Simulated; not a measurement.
The reference is MoSe₂ in the 2H-MoS2 type structure (space group P6_3/mmc, No. 194; a = 3.228 Å, c = 12.347 Å; layered, stacked along the Cartesian z axis).

It is then changed as follows: full substitution Mo → W; the structure is relaxed again.

Levels (PAW): PBEsol-D3(BJ) (420 eV, no spin-orbit coupling); r2SCAN (500 eV, no SOC); HSE06 (420 eV, without spin-orbit coupling).

One geometry, relaxed with PBEsol-D3(BJ), under each level:

```csv
level,band gap,lowest conduction level above the VBM at special points
PBEsol-D3(BJ),0.68 eV,K 1.40 eV; H 1.43 eV; M 2.19 eV; L 2.26 eV
r2SCAN,0.83 eV,K 1.53 eV; H 1.53 eV; M 2.36 eV; L 2.38 eV
HSE06,1.14 eV,K 1.88 eV; H 1.88 eV; M 2.81 eV; Γ 3.26 eV
```

Single points use the geometry relaxed with PBEsol-D3(BJ). HSE06 gaps are upper bounds (no full band path). With W present, leaving out spin-orbit coupling can change the band edges. Whether these cells are dynamically stable was not tested.
